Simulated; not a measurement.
## GaN: thickness series

The reference is GaN in the zinc blende structure (space group F-43m, No. 216).

```
CELL_PARAMETERS angstrom
      0.00000     2.27440     2.27440
      2.27440     0.00000     2.27440
      2.27440     2.27440     0.00000
ATOMIC_POSITIONS crystal
  N  0.75000 0.75000 0.75000
  Ga 0.00000 0.00000 0.00000
```

Cartesian axes are those of the cell as printed.

Free-standing slabs (2 atom(s) a layer) normal to [110] with 15 Å of vacuum; in-plane cell held at bulk.

Levels (PAW, earlier PAW set): PBE (420 eV, no spin-orbit coupling); PBEsol (420 eV, spin-orbit coupling left out).

The base cell above is that of PBE; each level relaxes its own structures.

```json
[
 {"case": "1 layer", "band gap, PBE": "1.55 eV", "band gap, PBEsol": "1.62 eV"},
 {"case": "2 layers", "band gap, PBE": "2.18 eV", "band gap, PBEsol": "2.28 eV"},
 {"case": "3 layers", "band gap, PBE": "1.21 eV", "band gap, PBEsol": "1.29 eV"},
 {"case": "4 layers", "band gap, PBE": "1.52 eV", "band gap, PBEsol": "___"},
 {"case": "5 layers", "band gap, PBE": "1.41 eV", "band gap, PBEsol": "1.53 eV"},
 {"case": "6 layers", "band gap, PBE": "1.46 eV", "band gap, PBEsol": "___"},
 {"case": "7 layers", "band gap, PBE": "1.42 eV", "band gap, PBEsol": "___"}
]
```

Q: What belongs in the blanks?

A: 
- 4 layers, band gap, PBEsol: 1.64 eV
- 6 layers, band gap, PBEsol: 1.59 eV
- 7 layers, band gap, PBEsol: 1.55 eV

PBE lies below PBEsol in every row, by 0.07 eV to 0.13 eV. Near ties aside, they put the cases in the same order.

No phonon test of stability was made. This is not the structure that GaN has at room temperature and ambient pressure.
